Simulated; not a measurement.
The parent structure is MgS in the rock salt structure (space group Fm-3m, No. 225; a = 5.182 Å).

It is then changed as follows: cell and atoms relaxed at a pressure of 10 GPa.

Levels (PAW): PBEsol (420 eV, scalar-relativistic without spin-orbit coupling); r2SCAN (500 eV, no spin-orbit coupling); HSE06 (420 eV, without spin-orbit coupling).

One geometry, relaxed with PBEsol, under each level:

Notes on the quantities. hole mass: degenerate bands, along [100].

```json
[
 {"level": "PBEsol", "band gap": "2.92 eV", "lowest conduction level above the VBM at special points": "X 2.92 eV; K 3.92 eV; U 3.92 eV; L 4.54 eV", "electron mass": "0.55 mₑ along k, 0.29 mₑ across (at X)", "hole mass": "0.27, 0.82, 0.82 mₑ (at Γ)", "pressure": "10.01 GPa"},
 {"level": "r2SCAN", "band gap": "3.70 eV", "lowest conduction level above the VBM at special points": "X 3.70 eV; K 4.66 eV; U 4.66 eV; L 5.37 eV", "electron mass": "0.54 mₑ along k, 0.30 mₑ across (at X)", "hole mass": "0.29, 0.82, 0.82 mₑ (at Γ)", "pressure": "11.69 GPa"},
 {"level": "HSE06", "band gap": "…", "lowest conduction level above the VBM at special points": "…", "electron mass": "–", "hole mass": "–", "pressure": "–"}
]
```

### Question
Give the withheld HSE06 results.

### Answer

- HSE06, band gap: 4.07 eV
- HSE06, lowest conduction level above the VBM at special points: X 4.07 eV; K 5.09 eV; U 5.09 eV; Γ 5.88 eV

Single points use the geometry relaxed with PBEsol. Their cutoffs differ, which shifts pressures a little. HSE06 gaps are upper bounds (no full band path). Load acts through the strain it causes; cell and atoms are relaxed under it. Effective masses come from finite differences of ±0.01 Å⁻¹. Along k means along the line from Γ to the band edge. Stability against distortions was not tested. No other phases were tried under pressure.
